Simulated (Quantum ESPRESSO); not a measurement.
## Worked example: self-consistent single point of ZrCrCo (Amm2, 12 atoms in the cell) in Quantum ESPRESSO

Computed with LDA (PZ), GBRV 1.5 ultrasoft (LDA) pseudopotentials (plane waves; Quantum ESPRESSO).

This input was run:

```fortran
&CONTROL
 calculation = 'scf',
 outdir = './work',
 pseudo_dir = './',
 tprnfor = .true.,
 tstress = .true.,
/
&SYSTEM
 ibrav = 0,
 nat = 12,
 ntyp = 4,
 ecutwfc = 50,
 ecutrho = 400,
 occupations = 'smearing',
 smearing = 'fermi-dirac',
 degauss = 0.0099958,
 nspin = 2,
 starting_magnetization(3) = 0.214,
/
&ELECTRONS
 conv_thr = 1.0e-11,
 mixing_beta = 0.2,
/
ATOMIC_SPECIES
Zr    91.2240  zr_lda_v1.uspp.F.UPF
Cr1   51.9961  cr_lda_v1.5.uspp.F.UPF
Cr2   51.9961  cr_lda_v1.5.uspp.F.UPF
Co    58.9332  co_lda_v1.2.uspp.F.UPF
CELL_PARAMETERS {angstrom}
   7.760257000     0.000000000     0.000000000
   0.000000000     2.443326000     4.333856000
   0.000000000    -2.443326000     4.333856000
ATOMIC_POSITIONS {crystal}
Zr    0.315700000    0.665780000    0.665780000
Zr    0.684300000    0.665780000    0.665780000
Zr    0.192780000    0.334200000    0.334200000
Zr    0.807220000    0.334200000    0.334200000
Cr1   0.000000000    0.334090000    0.831810000
Cr1   0.000000000    0.831810000    0.334090000
Cr2   0.749430000    0.002540000    0.002540000
Cr2   0.250570000    0.002540000    0.002540000
Co    0.500000000    0.168060000    0.168060000
Co    0.500000000    0.667600000    0.166200000
Co    0.500000000    0.166200000    0.667600000
Co    0.000000000    0.827530000    0.827530000
K_POINTS {automatic}
3 4 4  0 0 0
```

Output (repeated stretches shortened):

```
     Message from routine setup:
     using ibrav=0 with symmetry is DISCOURAGED, use correct ibrav instead
     G-vector sticks info
     --------------------
     sticks:   dense  smooth     PW     G-vecs:    dense   smooth      PW
     Sum        4383    2201    633               149833    52951    8251

     bravais-lattice index     =            0
     lattice parameter (alat)  =      14.6648  a.u.
     unit-cell volume          =    1109.0691 (a.u.)^3
     number of atoms/cell      =           12
     number of atomic types    =            4
     number of electrons       =       172.00
     number of Kohn-Sham states=          103
     kinetic-energy cutoff     =      50.0000  Ry
     charge density cutoff     =     400.0000  Ry
     scf convergence threshold =      1.0E-11
     mixing beta               =       0.2000
     number of iterations used =            8  plain     mixing
     Exchange-correlation= SLA  PZ   NOGX NOGC
                           (   1   1   0   0   0   0   0)

     crystal axes: (cart. coord. in units of alat)
               a(1) = (   1.000000   0.000000   0.000000 )
               a(2) = (   0.000000   0.314851   0.558468 )
               a(3) = (   0.000000  -0.314851   0.558468 )

     reciprocal axes: (cart. coord. in units 2 pi/alat)
               b(1) = (  1.000000  0.000000 -0.000000 )
               b(2) = ( -0.000000  1.588052  0.895306 )
               b(3) = (  0.000000 -1.588052  0.895306 )

     ./zr_lda_v1.uspp.F.UPF
     Pseudo is Ultrasoft + core correction, Zval = 12.0
     Using radial grid of  887 points,  6 beta functions with:
     Q(r) pseudized with  6 coefficients,  rinner =    1.200   1.200   1.200
                                                       1.200   1.200

     ./cr_lda_v1.5.uspp.F.UPF
     Pseudo is Ultrasoft + core correction, Zval = 14.0
     Using radial grid of  857 points,  6 beta functions with:
   [... lines left out ...]
         6        Cr1    tau(   6) = (   0.0000000   0.1567077   0.6511180  )
         7        Cr2    tau(   7) = (   0.7494300   0.0000000   0.0028370  )
         8        Cr2    tau(   8) = (   0.2505700   0.0000000   0.0028370  )
         9        Co     tau(   9) = (   0.5000000   0.0000000   0.1877123  )
        10        Co     tau(  10) = (   0.5000000   0.1578664   0.4656507  )
        11        Co     tau(  11) = (   0.5000000  -0.1578664   0.4656507  )
        12        Co     tau(  12) = (   0.0000000   0.0000000   0.9242982  )

     number of k points=    14  Fermi-Dirac smearing, width (Ry)=  0.0100
                       cart. coord. in units 2pi/alat
        k(    1) = (   0.0000000   0.0000000   0.0000000), wk =   0.0208333
        k(    2) = (   0.0000000  -0.3970130   0.2238266), wk =   0.0833333
        k(    3) = (   0.0000000   0.7940260  -0.4476531), wk =   0.0416667
   [... 11 lines left out ...]

     Dense  grid:   149833 G-vectors     FFT dimensions: (  96,  60,  60)

     Smooth grid:    52951 G-vectors     FFT dimensions: (  72,  45,  45)

     Initial potential from superposition of free atoms

     starting charge     163.9928, renormalised to     172.0000

     negative rho (up, down):  1.264E-01 1.262E-01
     Self-consistent Calculation

     iteration #  1     ecut=    50.00 Ry     beta= 0.20
     Davidson diagonalization with overlap
     ethr =  1.00E-02,  avg # of iterations =  2.2

     negative rho (up, down):  1.235E-01 1.236E-01

     total energy              =   -2250.88696170 Ry
     estimated scf accuracy    <     156.97242373 Ry

     total magnetization       =     1.65 Bohr mag/cell
     absolute magnetization    =     3.17 Bohr mag/cell

     iteration #  2     ecut=    50.00 Ry     beta= 0.20
     Davidson diagonalization with overlap
     ethr =  1.00E-02,  avg # of iterations =  5.1

     negative rho (up, down):  1.231E-01 1.232E-01

     total energy              =   -2286.32619276 Ry
     estimated scf accuracy    <     259.71578203 Ry

     total magnetization       =     0.93 Bohr mag/cell
     absolute magnetization    =     1.15 Bohr mag/cell

     iteration #  3     ecut=    50.00 Ry     beta= 0.20
     Davidson diagonalization with overlap
     ethr =  1.00E-02,  avg # of iterations =  5.1

   [... lines left out ...]

     total magnetization       =    -0.00 Bohr mag/cell
     absolute magnetization    =     0.00 Bohr mag/cell

     iteration # 62     ecut=    50.00 Ry     beta= 0.20
     Davidson diagonalization with overlap
     ethr =  1.00E-13,  avg # of iterations =  1.0

     negative rho (up, down):  1.234E-01 1.234E-01

     Magnetic moment per site  (integrated on atomic sphere of radius R)
     atom   1 (R=0.147)  charge=  9.5533  magn=  0.0000
     atom   2 (R=0.147)  charge=  9.5533  magn=  0.0000
     atom   3 (R=0.147)  charge=  9.5493  magn=  0.0000
     atom   4 (R=0.147)  charge=  9.5493  magn=  0.0000
     atom   5 (R=0.128)  charge= 12.0928  magn=  0.0000
     atom   6 (R=0.128)  charge= 12.0928  magn=  0.0000
     atom   7 (R=0.128)  charge= 12.0765  magn= -0.0000
     atom   8 (R=0.128)  charge= 12.0765  magn= -0.0000
     atom   9 (R=0.128)  charge= 15.5052  magn=  0.0000
     atom  10 (R=0.128)  charge= 15.5065  magn= -0.0000
     atom  11 (R=0.128)  charge= 15.5065  magn= -0.0000
     atom  12 (R=0.128)  charge= 15.5000  magn= -0.0000
     End of self-consistent calculation

 ------ SPIN UP ------------

          k = 0.0000 0.0000 0.0000 (  6677 PWs)   bands (ev):

   -76.1717 -76.0521 -76.0242 -76.0163 -52.7024 -52.6610 -52.5680 -52.5055
   -39.9440 -39.9209 -39.8510 -39.8007 -39.7823 -39.7739 -39.7533 -39.7242
   -39.7218 -39.6582 -39.6553 -39.6114 -30.1695 -30.0874 -29.9490 -29.8895
   -24.7918 -24.6333 -24.4695 -24.4220 -24.3850 -24.3765 -24.3282 -24.2417
   -24.1984 -24.0767 -24.0747 -23.9528  -8.6779  -8.5215  -8.4985  -8.4498
    -8.4283  -8.4067  -7.9727  -7.9695  -7.9497  -7.9155  -7.8988  -7.8824
    10.7033  12.9048  13.7219  13.9477  14.2246  14.2492  14.5443  14.6180
    14.6488  14.6676  15.2120  15.3196  15.3915  15.4527  15.6368  15.6746
    15.7321  15.8753  15.8953  16.0952  16.2276  16.4851  16.5827  17.0345
    17.1039  17.1195  17.1560  17.2293  17.2554  17.3072  17.3158  17.5192
    17.5643  17.5861  17.6708  17.8791  18.0004  18.0454  18.2068  18.5573
    18.5849  18.5946  18.6505  18.6517  18.7759  18.8042  18.9497  18.9548
    19.1765  19.3422  19.4619  19.8178  19.9908  20.1313  20.1399

          k = 0.0000-0.3970 0.2238 (  6640 PWs)   bands (ev):

   -76.1717 -76.0482 -76.0251 -76.0194 -52.6962 -52.6610 -52.5651 -52.5149
   -39.9435 -39.8933 -39.8510 -39.8006 -39.7798 -39.7551 -39.7492 -39.7280
   -39.7221 -39.6808 -39.6584 -39.6356 -30.1576 -30.0743 -29.9617 -29.9038
   -24.7152 -24.6264 -24.4754 -24.4199 -24.3893 -24.3762 -24.3194 -24.2378
   -24.2050 -24.0951 -24.0570 -24.0384  -8.7070  -8.5364  -8.5178  -8.4588
    -8.4147  -8.3409  -8.0612  -8.0019  -7.9276  -7.9172  -7.8599  -7.8305
    11.3490  13.1754  13.8776  14.0889  14.1691  14.2769  14.5226  14.6101
    14.9471  15.0956  15.1075  15.3921  15.4669  15.5051  15.6615  15.7565
    15.8422  15.9405  16.0481  16.1548  16.2300  16.2887  16.3281  16.4081
    16.5637  16.6903  16.7161  16.8142  16.8395  17.0485  17.2821  17.3677
    17.5066  17.5409  17.6467  17.7167  18.0282  18.0860  18.2476  18.3024
    18.3772  18.5445  18.5525  18.6783  18.8434  19.0250  19.1884  19.2806
    19.4625  19.5565  19.6876  19.7053  20.0950  20.1412  20.4002

   [... lines left out ...]
     the Fermi energy is    18.0639 ev
!    total energy              =   -2292.72810687 Ry
     total magnetization       =    -0.00 Bohr mag/cell
     absolute magnetization    =     0.00 Bohr mag/cell
   [... lines left out ...]

     Forces acting on atoms (cartesian axes, Ry/au):

     atom    1 type  1   force =     0.00415183    0.00000000    0.00094077
     atom    2 type  1   force =    -0.00415183    0.00000000    0.00094077
     atom    3 type  1   force =     0.00706044    0.00000000    0.00040889
     atom    4 type  1   force =    -0.00706044    0.00000000    0.00040889
     atom    5 type  2   force =     0.00000000   -0.00110283   -0.00153607
     atom    6 type  2   force =     0.00000000    0.00110283   -0.00153607
     atom    7 type  3   force =     0.00211082    0.00000000   -0.00176077
     atom    8 type  3   force =    -0.00211082    0.00000000   -0.00176077
     atom    9 type  4   force =     0.00000000    0.00000000    0.00019385
     atom   10 type  4   force =     0.00000000    0.00031645    0.00181261
     atom   11 type  4   force =     0.00000000   -0.00031645    0.00181261
     atom   12 type  4   force =     0.00000000    0.00000000    0.00007530

     Total force =     0.012859     Total SCF correction =     0.000005

     negative rho (up, down):  1.234E-01 1.234E-01
          total   stress  (Ry/bohr**3)                   (kbar)     P=      -30.54
  -0.00023084   0.00000000   0.00000000          -33.96        0.00        0.00
   0.00000000  -0.00019434   0.00000000            0.00      -28.59        0.00
   0.00000000   0.00000000  -0.00019760            0.00        0.00      -29.07

   JOB DONE.
```

The run converged in 62 iterations.

The starting cell comes from a database of computed structures (which also holds hypothetical and non-ambient phases and stackings), without a prior relaxation at this level. Its lattice was rescaled by a random factor within 2.5 % of one. The starting moments vanished: the run ended non-magnetic, which need not be the lowest state. With a pressure of about -3 GPa the cell is away from its equilibrium volume at this level.

Cost on one core of a shared machine: roughly 40 min.
